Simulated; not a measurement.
Take WS2 in the 2H-MoS2 type structure (space group P6_3/mmc, No. 194; a = 3.1149 Å, c = 11.7733 Å; layered, stacked along the Cartesian z axis) as the base. Axes: x lies along a and z along c of the hexagonal cell.

The change: uniaxial strain ε_yy = +0.93 %, all other strain components held at zero; the atoms relax in the strained cell.

Levels (PAW, earlier PAW set): PBEsol-D3(BJ) (420 eV, no SOC); r2SCAN (500 eV, no SOC).

The geometry is relaxed with PBEsol-D3(BJ).

| Property | Value |
|---|---|
| PBEsol-D3(BJ) lowest conduction level above the VBM at special points | C₀ 1.17 eV; Σ₀ 1.17 eV; A₀ 1.17 eV; E₀ 1.17 eV |
| PBEsol-D3(BJ) width of the top valence band | 2.07 eV |
| PBEsol-D3(BJ) smallest direct gap | 1.86 eV |

Problem. Predict the lowest conduction level above the VBM at special points, width of the top valence band and smallest direct gap from r2SCAN.

Solution. The lowest conduction level above the VBM at special points goes from C₀ 1.17 eV; Σ₀ 1.17 eV; A₀ 1.17 eV; E₀ 1.17 eV to C₀ 1.27 eV; Σ₀ 1.27 eV; A₀ 1.27 eV; E₀ 1.27 eV; the width of the top valence band grows by 0.08 eV (2.07 eV → 2.15 eV); the smallest direct gap rises by 0.148 eV to 2.00 eV.

Single points use the geometry relaxed with PBEsol-D3(BJ). With W present, leaving out spin-orbit coupling can change the band edges. Stability against distortions was not tested. Labels are those of the standard path for the cell's own space group.
